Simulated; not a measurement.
System: tetragonal perovskite PbTiO₃. Method: PBE (PAW).

Settings: plane-wave cutoff 520 eV, 10×10×8 k mesh (along the axes of the cell as run), Fermi–Dirac smearing 0.01 eV, no spin polarisation, scalar-relativistic PAW data made under PBE.

Energies at three volumes about the minimum:

```
V (Å³/atom)  E − E_lowest (meV/atom)
-----------  -----------------------
13.814                          0.80
14.096                          0.00
14.378                          0.79
```

**Question.** Fit a parabola by hand: where is the minimum, and what is the bulk modulus?

**Answer.** Slopes: (0.00 − 0.80)/(14.096 − 13.814) = -2.837 and (0.79 − 0.00)/(14.378 − 14.096) = 2.801 meV/Å³. Curvature E″ = 2 × (2.801 − (-2.837))/(14.378 − 13.814) = 19.993 meV/Å⁶. From the middle of the first interval, the slope vanishes at V0 = 13.9550 − (-2.837)/19.993 = 14.097 Å³/atom. B = V0 E″ = 14.097 × 19.993 meV/Å³ × 0.1602 GPa per meV/Å³ = 45.2 GPa. The full Birch–Murnaghan fit to all volumes gives V0 = 14.096 Å³/atom and B0 = 44.7 GPa.

Shape and atoms are relaxed at each volume.

Note: the cell is over a tenth larger than the published one (another phase or state, or a fault of the published cell, is possible).
